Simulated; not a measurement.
## N on the 1x1 (111) surface of fcc Ni, ferromagnetic, one in a 1x1 cell, started at the site 'bridge Ni-Ni (span 2.5 Å)'

Level of theory: PBE (plane waves to 420 eV, PAW).

Slab: 5 atoms, 6.0 Å thick at the start under the adsorbate (thin: gaps and levels are the slab's own); k 14x14x1, smearing 0.1 eV, dipole-corrected; 2 atoms held, the rest relaxed; held to the start's symmetry, so lower structures may exist; spin-polarised, no spin-orbit, no U, no dispersion correction. At the end it is bonded to 3 Ni. In PBE it is, or lies within 0.03 eV of, the lowest of the starts that converged.

| Quantity | Result |
|---|---|
| adsorption energy against ½ N2(g) | 1.45 eV |
| work function of the top face | 7.46 eV |
| change of the work function | 2.38 eV |
| change of the step from the bottom to the top vacuum level, against the clean slab | 2.38 eV |
| energy released by relaxation | 1.27 eV |
| height of the binding atom over the mean of the host atoms within 0.3 Å of the top one | 2.083 bohr |
| magnetic moment of the cell | 1.67 μB |
| nearest host atoms of the binding atom | Ni at 1.81 Å, Ni at 3.55 Å, Ni at 5.27 Å |
| largest move of a host atom | 0.14 Å |
| note | the adsorbate left its starting site by 0.7 Å |
| cost | about 10 core-minutes (a rough figure) |

A negative adsorption energy means that the adsorbate is more stable on the surface than in its reference.
